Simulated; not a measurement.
Take MgO in the rock salt structure (space group Fm-3m, No. 225; a = 4.214 Å) as the base.

Perturbation: every Mg is replaced by Ca, then cell and atoms are relaxed.

Levels (PAW): PBEsol (420 eV, spin-orbit coupling left out); r2SCAN (500 eV, no spin-orbit coupling); HSE06 (420 eV, no spin-orbit coupling).

One geometry, relaxed with PBEsol, under each level:

Notes on the quantities. hole mass: degenerate bands, along [100].

| level | band gap | lowest conduction level above the VBM at special points | electron mass | hole mass | pressure |
|---|---|---|---|---|---|
| PBEsol | 3.54 eV | X 3.54 eV; Γ 4.78 eV; K 5.11 eV; U 5.11 eV | 1.4 mₑ along k, 0.42 mₑ across (at X) | 0.34, 2.8, 2.8 mₑ (at Γ) | 0.00 GPa |
| r2SCAN | (withheld) | (withheld) | (withheld) | (withheld) | (withheld) |
| HSE06 | 5.31 eV | X 5.31 eV; Γ 6.47 eV; K 6.95 eV | – | – | – |

Problem. Give the withheld r2SCAN results.

Solution. 
- r2SCAN, band gap: 4.19 eV
- r2SCAN, lowest conduction level above the VBM at special points: X 4.19 eV; Γ 5.65 eV; K 5.76 eV; U 5.76 eV
- r2SCAN, electron mass: 1.4 mₑ along k, 0.43 mₑ across (at X)
- r2SCAN, hole mass: 0.36, 2.9, 2.9 mₑ (at Γ)
- r2SCAN, pressure: 2.12 GPa

Single points use the geometry relaxed with PBEsol. Their cutoffs differ, which shifts pressures a little. HSE06 was sampled on its mesh, a few special points and the semilocal edge points, so its gap is an upper bound. Effective masses come from finite differences of ±0.01 Å⁻¹. Along k means along the line from Γ to the band edge. No phonon test of stability was made.
